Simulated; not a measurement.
Consider the following.

```
HgS
1.0
    0.00000     2.90806     2.90806
    2.90806     0.00000     2.90806
    2.90806     2.90806     0.00000
Hg S
1 1
Direct
  0.00000   0.00000   0.00000
  0.25000   0.25000   0.25000
```

The numbers are results of PBEsol, rigid bands (plane waves, PAW, scalar-relativistic), not measurements. Condition of this run: hydrostatic pressure 2 GPa (the target of the relaxation). How the cell was made: cell and atoms relaxed with PBEsol, then loaded as said.

Question: Is this a good metal at this level?

Answer: No. No gap is resolved, and few carriers conduct, as in a semimetal or a zero-gap semiconductor. N(E_F) = 0.0098 states/eV a cell at 300 K and the Drude plasma energy along the best axis is 0.21 eV, against 9 to 13 eV for Cu, Ag and Al at such levels.

Spin-orbit coupling is left out; it can open or close a small gap.
